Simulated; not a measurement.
Checking a run of the unnamed code on CdI₂ (P-3m1, 3 atoms in the cell). The aim is a self-consistent single point with DFT, PBEsol, plane waves, default PAW files made with PBE.

This input was run:

Unnamed-code input:
```yaml
crystal:
  lattice:
    - [8.212627, 0.000000, 0.000000]
    - [-4.106313, 7.112343, 0.000000]
    - [0.000000, 0.000000, 13.978429]
  atoms:
    - { symbol: Cd, position: [0.000000, 0.000000, 0.000000] }
    - { symbol: I, position: [0.333333, 0.666667, 0.235790] }
    - { symbol: I, position: [0.666667, 0.333333, 0.764210] }
kpoints:
  mp_grid: { grid: [7, 7, 4] }
hamiltonian:
  xc: pbesol
  pseudopotentials: { kind: paw }
scf:
  occupations: { method: fixed }
output:
  forces: true
  eigenvalues: true
  stress: true
```

The program printed (abridged):

```
   [... lines left out ...]
Pseudopotential: I, paw, valence charge 17
Crystal: 3 atoms, lattice volume = 816.494 Å³
Basis set: ecut = 420 eV, 15917 PW (Γ), exchange–correlation on 120×120×192 points (8 copies of the dense FFT grid, shifted against one another)
Bands: 33, of which v1, the nominal top of the filled ones, is band 27 counted from 1 (26 counted from 0)
Symmetry: 12 space group operations
Space group: P-3m1 (ITA 164), of the structure as read, at distance tolerance 9.3e-5 Å
k-points: 28 of 196
PAW frozen core: Cd, regenerated for the run's functional, and the local potential with it
PAW frozen core: I, regenerated for the run's functional, and the local potential with it
Initial density: superposition of atomic densities (neutral atoms: chi_scale 0, normalization atom), corrected by the library's trained network
Initial wavefunctions: pseudopotential atomic-orbital guess
Eigensolver: davidson
Functional: x = pbesol(κ = 0.804, μ = 0.12345679012345678), c = pbesol(β = 0.046)
SCF iter   1: F=—  HF=-23046.806073 eV  |F-HF|=—  |Δ(HF+E_count)|=         —  Δρ=1.56e-2  dr2=1.60e1  ethr=1.77e-3  ⟨swp⟩=6.5  Hψ=3175  notcnv=0  defer=74
all-band conjugate gradients solve this SCF's bands
preconditioner: auto → Resta (q_TF=auto, 1.735 Å⁻¹)
SCF iter   2: F=—  HF=-23048.078184 eV  |F-HF|=—  |Δ(HF+E_count)|=    1.27e0  Δρ=1.52e-2  dr2=1.01e1  ethr=1.77e-3  ⟨swp⟩=4.9  Hψ=2045  notcnv=0  defer=80
   [... lines left out ...]
SCF iter  14: F=—  HF=-23044.314668 eV  |F-HF|=—  |Δ(HF+E_count)|=   7.50e-5  Δρ=4.97e-6  dr2=1.42e-6  ethr=8.90e-8  ⟨swp⟩=1.1  Hψ=932  notcnv=0  defer=101
SCF iter  15: F=—  HF=-23044.314668 eV  |F-HF|=—  |Δ(HF+E_count)|=   9.72e-8  Δρ=3.23e-6  dr2=3.89e-7  ethr=2.64e-9  ⟨swp⟩=1.8  Hψ=942  notcnv=0  defer=101
SCF iter  16: F=-23044.314667 eV  HF=-23044.314667 eV  |F-HF|=1.54e-9  |Δ(HF+E_count)|=   2.28e-8  Δρ=5.04e-7  dr2=2.55e-9  ethr=1.85e-10  ⟨swp⟩=18.2  Hψ=5867  notcnv=0
SCF 1 converged in 16 iterations: F = -23044.314667 eV  dr2 = 2.55e-9
Free energy (F): -23044.314667 eV
Internal energy: -23044.314667 eV  (E = F + TS)
E sigma→0 (E₀):  -23044.314667 eV
Fermi energy:    -5.027652 eV
--- Forces (eV/Å), atoms counted from 1 ---
  atom   1  Cd     0.00000000     0.00000000     0.00000000
  atom   2  I     -0.00000000     0.00000000    -0.08491307
  atom   3  I      0.00000000    -0.00000000     0.08491307
--- Stress (GPa, compression-positive) ---
       -0.098919       0.000000       0.000000
        0.000000      -0.098919      -0.000000
        0.000000      -0.000000      -0.110389
  P = ⅓ Tr σ = -0.1027 GPa (-1.027 kbar)
  The stress holds the Pulay correction. Without it, at fixed plane waves, as pw.x and ABINIT print it: P = -0.1058 GPa
```

Problem. Is this run sound? If not, what is wrong?

Solution. The run is not sound. The fault is this: lattice typed in bohr, read as angstrom. 1 bohr is 0.529 Å, so a mix-up scales every length by 1.89 or 0.529 and the volume by 6.75 or 0.148. To fix it, give the lengths in the unit that the key or card expects. The run converged in 16 iterations without an error; against the sound input the free energy goes up by 1.98 eV/atom, the pressure goes from -2.24 to -0.10 GPa, the largest force goes from 0.398 to 0.085 eV/Å and the gap on the mesh goes from 2.259 to 0.034 eV. The full log also holds (shortened here): “WARN: iter 2: σ=0 fill of 27 bands saw a band overlap (occupied -3.5470 eV > unoccupied -3.5489 eV) — on an unconverged iterate often a transient of an (band_overlap_at_count)”.

An input that runs soundly differs in these lines (not the only fix; some lines may just follow from the change or write a value another way):
```diff
-    - [8.212627, 0.000000, 0.000000]
-    - [-4.106313, 7.112343, 0.000000]
-    - [0.000000, 0.000000, 13.978429]
+    - [4.345935, 0.000000, 0.000000]
+    - [-2.172967, 3.763690, 0.000000]
+    - [0.000000, 0.000000, 7.397066]
```

With that input, the run converged in 7 iterations: free energy E − TS (on the zero of these files) -23050.2498 eV; top of the valence band (on the code's own zero) 4.56 eV; gap on the k-point mesh 2.26 eV; pressure -2.24 GPa; largest force (vector length) 0.398 eV/Å (DFT, PBEsol, plane waves, default PAW files made with PBE).

On the sound input: the starting cell comes from a database of computed structures (which also holds hypothetical and non-ambient phases and stackings), without a prior relaxation at this level. Its lattice was rescaled by a random factor within 2.5 % of one. Spin-orbit coupling is off. The unnamed code's pressure includes its estimate of the finite-basis (Pulay) stress.
